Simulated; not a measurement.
Worked example: self-consistent single point of InAgTe₂ (I-42d, 8 atoms in the cell) in the unnamed code

Method of the run: PBE (plane waves, PAW; the unnamed code).

This input was run:

Unnamed-code input:
```yaml
crystal:
  lattice:
    - [-3.186066, 3.186066, 6.223697]
    - [3.186066, -3.186066, 6.223697]
    - [3.186066, 3.186066, -6.223697]
  atoms:
    - { symbol: In, position: [0.500000, 0.500000, 0.000000] }
    - { symbol: In, position: [0.250000, 0.750000, 0.500000] }
    - { symbol: Te, position: [0.375000, 0.386800, 0.511800] }
    - { symbol: Te, position: [0.613200, 0.125000, 0.988200] }
    - { symbol: Te, position: [0.875000, 0.863200, 0.488200] }
    - { symbol: Te, position: [0.136800, 0.625000, 0.011800] }
    - { symbol: Ag, position: [0.000000, 0.000000, 0.000000] }
    - { symbol: Ag, position: [0.750000, 0.250000, 0.500000] }
kpoints:
  mp_grid:
    grid: [5, 5, 5]
hamiltonian:
  xc: pbe
  pseudopotentials:
    kind: paw
scf:
  occupations:
    method: gaussian
    width: 0.1
output:
  forces: true
  eigenvalues: true
  stress: true
```

Output, abridged:

```
WARN basis.ecutwfc = 420 eV, the default
WARN dft: RAYON_NUM_THREADS=1 ignored (pool sized by the plan → 1); use --threads N
Pseudopotentials: kind: paw
Pseudopotential: In, paw, valence charge 13
Pseudopotential: Te, paw, valence charge 16
Pseudopotential: Ag, paw, valence charge 19
Crystal: 8 atoms, lattice volume = 252.707 Å³
Basis set: ecut = 420 eV, 4933 PW (Γ), exchange–correlation on 108×108×108 points (8 copies of the dense FFT grid, shifted against one another)
Bands: 77, of which v1, the nominal top of the filled ones, is band 64 counted from 1 (63 counted from 0)
Symmetry: 8 space group operations
Space group: I-42d (ITA 122), of the structure as read, at distance tolerance 6.3e-5 Å
k-points: 18 of 125 (time reversal used)
Initial density: superposition of atomic densities (neutral atoms: chi_scale 0, normalization atom), corrected by the library's trained network
Initial wavefunctions: pseudopotential atomic-orbital guess
Eigensolver: davidson
Functional: x = pbe(κ = 0.804, μ = 0.2195149727645171), c = pbe(β = 0.06672455060314922)
SCF iter   1: F=—  HF=-54298.280723 eV  |F-HF|=—  |Δ(HF+E_count)|=         —  Δρ=8.23e-4  dr2=2.84e-3  ethr=1.77e-3  ⟨swp⟩=7.2  Hψ=5570  notcnv=0  defer=10
all-band conjugate gradients solve this SCF's bands
preconditioner: auto → Resta (q_TF=auto, 2.436 Å⁻¹)
SCF iter   2: F=—  HF=-54298.280874 eV  |F-HF|=—  |Δ(HF+E_count)|=   1.51e-4  Δρ=4.99e-4  dr2=8.49e-4  ethr=2.22e-6  ⟨swp⟩=3.3  Hψ=3296  notcnv=0  defer=11
SCF iter   3: F=—  HF=-54298.281161 eV  |F-HF|=—  |Δ(HF+E_count)|=   2.87e-4  Δρ=2.58e-4  dr2=1.74e-4  ethr=6.63e-7  ⟨swp⟩=2.0  Hψ=2377  notcnv=0  defer=11
SCF iter   4: F=—  HF=-54298.281174 eV  |F-HF|=—  |Δ(HF+E_count)|=   1.32e-5  Δρ=6.58e-5  dr2=1.50e-5  ethr=1.36e-7  ⟨swp⟩=2.0  Hψ=2377  notcnv=0  defer=11
SCF iter   5: F=—  HF=-54298.281104 eV  |F-HF|=—  |Δ(HF+E_count)|=   7.02e-5  Δρ=3.18e-5  dr2=4.03e-6  ethr=1.17e-8  ⟨swp⟩=2.0  Hψ=1709  notcnv=0  defer=11
SCF iter   6: F=—  HF=-54298.281111 eV  |F-HF|=—  |Δ(HF+E_count)|=   7.05e-6  Δρ=8.84e-6  dr2=2.85e-7  ethr=3.15e-9  ⟨swp⟩=2.0  Hψ=1729  notcnv=0  defer=11
SCF iter   7: F=-54298.281112 eV  HF=-54298.281112 eV  |F-HF|=2.60e-8  |Δ(HF+E_count)|=   3.88e-7  Δρ=3.70e-6  dr2=3.54e-8  ethr=7.81e-11  ⟨swp⟩=11.3  Hψ=6707  notcnv=0
SCF 1 converged in 7 iterations: F = -54298.281112 eV  dr2 = 3.54e-8
SCF converged after 7 iterations
Free energy (F): -54298.281112 eV
Harris-Foulkes:  -54298.281112 eV  (|F-HF|=2.60e-8)
Internal energy: -54298.281111 eV  (E = F + TS)
E sigma→0 (E₀):  -54298.281111 eV
Entropy (-TS):   -0.000000 eV (-0.000 meV/atom)
Fermi energy:    8.579592 eV
--- Per-component energies (eV) ---
  E_band       = -1951.943436
  E_kinetic    = 2270.771400
  E_local      = -15088.421532  (includes V_loc(G=0)·N_el)
  E_nonlocal   = -342.045062
  E_hartree    = 7626.328514
  E_xc         = -1298.592299
  E_vxc        = -1086.516855  (∫ρ·V_xc dr)
  E_paw        = -34769.005651  (= ΣΔE_a)
  E_vpaw       = -2958.407041  (= ΣTr[D̂ρ^β])
  E_aug_tail   = -0.000059  (compensation charges beyond the density's cutoff)
  E_ewald      = -12697.316422
  E_smearing   = -0.000000  (= −TS)
  E_closure    = -0.000000  (closes the sum)
  Σ components = -54298.281112   (vs F -54298.281112, Δ=0.00e0)
--- Forces (eV/Å), atoms counted from 1 ---
  atom   1  In     0.00000000     0.00000000     0.00000000
  atom   2  In     0.00000000     0.00000000     0.00000000
  atom   3  Te    -1.08274176    -0.00000000    -0.00000000
  atom   4  Te    -0.00000000     1.08274176    -0.00000000
  atom   5  Te     1.08274176     0.00000000     0.00000000
  atom   6  Te    -0.00000000    -1.08274176     0.00000000
  atom   7  Ag     0.00000000     0.00000000     0.00000000
  atom   8  Ag     0.00000000    -0.00000000     0.00000000
  max |Σ_I F_I| component: 2.08e-16 eV/Å
--- Stress (GPa, compression-positive) ---
        5.839240      -0.000000      -0.000000
       -0.000000       5.839240       0.000000
        0.000000      -0.000000       5.702354
  P = ⅓ Tr σ = 5.7936 GPa (57.936 kbar)
  The stress holds the Pulay correction. Without it, at fixed plane waves, as pw.x and ABINIT print it: P = 5.7566 GPa
--- Band table (eV; the first three rows and the last of 18) ---
  k-point 0: bands = ["-82.8925", "-82.8925", "-46.3991", "-46.3989", "-46.3892", "-46.3892", "-46.3891", "-46.3891", "-28.3372", "-28.3367", "-28.3362", "-28.3362", "-28.3362", "-28.3359", "-28.3358", "-28.3358", "-28.2648", "-28.2645", "-28.2643", [...]
  k-point 1: bands = ["-82.8925", "-82.8925", "-46.3990", "-46.3989", "-46.3892", "-46.3892", "-46.3891", "-46.3891", "-28.3370", "-28.3366", "-28.3364", "-28.3364", "-28.3361", "-28.3359", "-28.3358", "-28.3358", "-28.2647", "-28.2645", "-28.2644", [...]
  k-point 2: bands = ["-82.8925", "-82.8925", "-46.3990", "-46.3990", "-46.3892", "-46.3892", "-46.3891", "-46.3891", "-28.3368", "-28.3367", "-28.3365", "-28.3365", "-28.3361", "-28.3360", "-28.3357", "-28.3357", "-28.2646", "-28.2645", "-28.2644", [...]
  k-point 17: bands = ["-82.8925", "-82.8925", "-46.3990", "-46.3990", "-46.3892", "-46.3892", "-46.3891", "-46.3891", "-28.3371", "-28.3371", "-28.3362", "-28.3362", "-28.3359", "-28.3359", "-28.3358", "-28.3358", "-28.2646", "-28.2646", [...]
```

The run converged in 7 iterations.

The starting cell comes from a database of published, mostly measured structures (it also holds non-ambient and calculated ones), without a prior relaxation at this level. Its lattice was rescaled by a random factor within 2.5 % of one. Spin-orbit coupling is off. With a pressure of about 6 GPa the cell is away from its equilibrium volume at this level. Forces in this geometry exceed 1 eV/Å. The unnamed code's pressure includes its estimate of the finite-basis (Pulay) stress.

Cost on one core of a shared machine: roughly 30 s.
